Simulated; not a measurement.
## A computed series for SiC: element substitutions

Consider SiC in the wurtzite structure (space group P6_3mc, No. 186; a = 3.075 Å, c = 5.048 Å).

Each row replaces one element on all its sites; cell and atoms are relaxed.

Calculations: Kohn–Sham DFT with the r2SCAN functional, run with PAW and 500 eV plane waves, no spin-orbit coupling.

```
case        density  band gap
-------  ----------  --------
base     3.22 g/cm³   2.65 eV
Si → Pb  9.81 g/cm³      zero
C → S    2.14 g/cm³   0.28 eV
C → Be   2.03 g/cm³      zero
```

With Pb present, leaving out spin-orbit coupling can change the band edges. Stability against distortions was not tested. As relaxed here, PbC, SiS and BeSi are hypothetical phases, not in the database extracts checked. All final runs are without spin polarisation. SiS and BeSi (to P6_3/mmc) changed shape or symmetry markedly on relaxing and may have left the parent's structure type. The zero or small gap of PbC and SiS can change with the level of theory.
